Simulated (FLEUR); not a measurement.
Input and output of a self-consistent single point for InAs (P1, 2 atoms in the cell) (FLEUR).

Computed with PBE, all-electron FLAPW (FLEUR), scalar-relativistic valence.

The change in words: lattice scaled by 0.98. Reference geometry:
```
CELL_PARAMETERS angstrom
      0.00000     3.05356     3.05356
      3.05356     0.00000     3.05356
      3.05356     3.05356     0.00000
ATOMIC_POSITIONS crystal
  In 0.75188 0.75550 0.74800
  As 0.99812 0.99450 0.00200
```

Reference input (self-consistent single point, DFT, PBE, all-electron FLAPW (FLEUR), scalar-relativistic valence): Kmax = 4.5 1/bohr; GmaxXC = 15.8 1/bohr; xcFunctional = pbe; jspins = 1; l_soc = F; mode = gauss; fermiSmearingEnergy = 0.00367493 Htr; mesh (inpgen div1-3) = 6 6 6; inpgen gamma flag = true; Gmax = 15.8 1/bohr; numbands = 0; maxIterBroyd = 40. This run's input differs from it in these lines:

```diff
@@ -3,5 +3,5 @@
 &input film=f /
--0.0000000000 5.7703921051 5.7703921051
-5.7703921051 -0.0000000000 5.7703921051
-5.7703921051 5.7703921051 -0.0000000000
+0.0000000000 5.6549846410 5.6549846410
+5.6549846410 0.0000000000 5.6549846410
+5.6549846410 5.6549846410 0.0000000000
 1.0
@@ -43,5 +43,5 @@
          <bravaisMatrix>
-            <row-1>    0.0000000000000000     5.7703921051000000     5.7703921051000000</row-1>
-            <row-2>    5.7703921051000000     0.0000000000000000     5.7703921051000000</row-2>
-            <row-3>    5.7703921051000000     5.7703921051000000     0.0000000000000000</row-3>
+            <row-1>    0.0000000000000000     5.6549846410000004     5.6549846410000004</row-1>
+            <row-2>    5.6549846410000004     0.0000000000000000     5.6549846410000004</row-2>
+            <row-3>    5.6549846410000004     5.6549846410000004     0.0000000000000000</row-3>
          </bravaisMatrix>
```

The program printed (abridged):

```
 Iteration:     1   Distance:       5.78904908 me/bohr^3
 Iteration:     2   Distance:       5.34065844 me/bohr^3
 Iteration:     3   Distance:       2.83658899 me/bohr^3
 Iteration:     4   Distance:       0.98031000 me/bohr^3
 Iteration:     5   Distance:       0.88555895 me/bohr^3
   [... 7 lines left out ...]
 Iteration:    13   Distance:       0.00020040 me/bohr^3
 Iteration:    14   Distance:       0.00005473 me/bohr^3
 Iteration:    15   Distance:       0.00002837 me/bohr^3
 Iteration:    16   Distance:       0.00000658 me/bohr^3
 Reset of history
 Run finished successfully
 Stop message:
   Structural relaxation: new displacements generated

[file out, last iteration]
             iter=     17
[...]
          total density-effective poten   -1.3339677065E+04
          total charge density-energy d   -2.4397163077E+02
 Updated energy parameters for spin:           1
[...]
 fermi energy and band-weighting factors:

[...]
FERMIE:
          first approx. to ef    (T=0)  :   0.221546 htr   (energy of the highest occ. eigenvalue)
          number of occ. states  (T=0)  :       1568
          first approx. to seigv (T=0)  : -13.394533 htr
          sum of weights of occ. states :  14.000000
          sum of semicore charge        :   0.000000 e
          fermi energy=   0.22353 har   work function=  -6.08262 ev
          number of valence electrons=  28.00000
   [... lines left out ...]
          total moment                 =     0.00000
 Direct bandgap for spin            1 :    3.1760807497298593E-003  Htr
 ---->    free energy=                     -8144.4149900854 htr
   [... lines left out ...]
      extrapolation for T->0
 ---->    total electron energy=           -8144.4149900854 htr
 ***** TOTAL FORCES ON ATOMS *****
 TOTAL FORCE FOR ATOM TYPE=  1  X= -2.808   Y= -2.828   Z= -2.786
                       FX_TOT=-0.003496 FY_TOT=-0.000388 FZ_TOT=-0.007368
 TOTAL FORCE FOR ATOM TYPE=  2  X= -0.020   Y=  0.001   Z= -0.042
                       FX_TOT= 0.003477 FY_TOT= 0.000386 FZ_TOT= 0.007328
```

The run converged in 16 iterations. FLEUR gives forces in its relaxation mode, with a further iteration, so its stop message speaks of a relaxation. Against the reference run the total energy rises by 44.8 meV/atom and the largest force goes from 0.364 to 0.420 eV/Å.

The starting cell comes from a database of computed structures (which also holds hypothetical and non-ambient phases and stackings), without a prior relaxation at this level. Its atoms were displaced at random from the sites of space group no. 216. For this run, on top of that: lattice scaled by 0.98. Values depend on the basis (sphere radii, cutoffs, local orbitals), which need not be converged. No gap is read from this output. The log's line on a gap gives a spacing of levels on this mesh, which the program prints for metals too.

Cost on one core of a shared machine: roughly 6 min.
